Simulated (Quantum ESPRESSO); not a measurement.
## Convergence series on HfN (Fm-3m, 2 atoms in the cell)

```xyz
2
Lattice="0.0000 2.2301 2.2301 2.2301 0.0000 2.2301 2.2301 2.2301 0.0000" Properties=species:S:1:pos:R:3 pbc="T T T"
Hf     0.0000     0.0000     0.0000
N      2.2301     2.2301     2.2301
```

Method of the run: PBE, SSSP 1.1.2 precision (PBE) pseudopotentials (plane waves; Quantum ESPRESSO).

The starting cell comes from a database of computed structures (which also holds hypothetical and non-ambient phases and stackings), without a prior relaxation at this level. Its lattice was rescaled by a random factor within 2.5 % of one. In the base run, with a pressure of about 17 GPa the cell is away from its equilibrium volume at this level.

Held fixed: ecutwfc = 75 Ry; occupations = smearing; smearing = fd; degauss = 0.0073499 Ry; potentials = {Hf: Hf-sp.oncvpsp.upf, N: N.oncvpsp.upf}; conv_thr = 1e-10 Ry; mixing_beta = 0.3.

ΔF is the free energy per atom less that of the last row (automatic 25 25 25 0 0 0).

The series runs over K_POINTS = automatic 1 1 1 0 0 0; automatic 2 2 2 0 0 0; automatic 3 3 3 0 0 0; automatic 4 4 4 0 0 0; automatic 5 5 5 0 0 0; automatic 6 6 6 0 0 0; automatic 7 7 7 0 0 0; automatic 9 9 9 0 0 0; automatic 10 10 10 0 0 0; automatic 12 12 12 0 0 0; automatic 14 14 14 0 0 0; automatic 17 17 17 0 0 0; automatic 20 20 20 0 0 0; automatic 25 25 25 0 0 0.

### Question
From which setting on does the energy stay within 2 meV/atom of the last one?

### Answer
From K_POINTS = automatic 14 14 14 0 0 0 on; the one before it is off by 2.6 meV/atom.

### Question
From which setting on does the pressure stay within 0.5 GPa of the last one?

### Answer
From K_POINTS = automatic 4 4 4 0 0 0 on; the one before it is off by 2.2 GPa. The value it settles on is 16.6 GPa at this level of theory and with the other settings as held.

```csv
K_POINTS,ΔF (meV/atom),pressure (GPa),k-points,plane waves
automatic 1 1 1 0 0 0,9640.7,135.09,1,1639
automatic 2 2 2 0 0 0,30.1,17.26,3,1676
automatic 3 3 3 0 0 0,95.8,18.86,4,1652
automatic 4 4 4 0 0 0,-0.49,16.86,8,1676
automatic 5 5 5 0 0 0,-13.7,16.48,10,1654
automatic 6 6 6 0 0 0,-17.4,16.39,16,1676
automatic 7 7 7 0 0 0,8.7,16.88,20,1652
automatic 9 9 9 0 0 0,-4.7,16.58,35,1657
automatic 10 10 10 0 0 0,2.7,16.66,47,1676
automatic 12 12 12 0 0 0,-2.6,16.54,72,1676
automatic 14 14 14 0 0 0,0.92,16.65,104,1676
automatic 17 17 17 0 0 0,0.49,16.63,165,1659
automatic 20 20 20 0 0 0,0.23,16.62,256,1676
automatic 25 25 25 0 0 0,0.00,16.62,455,1664
```
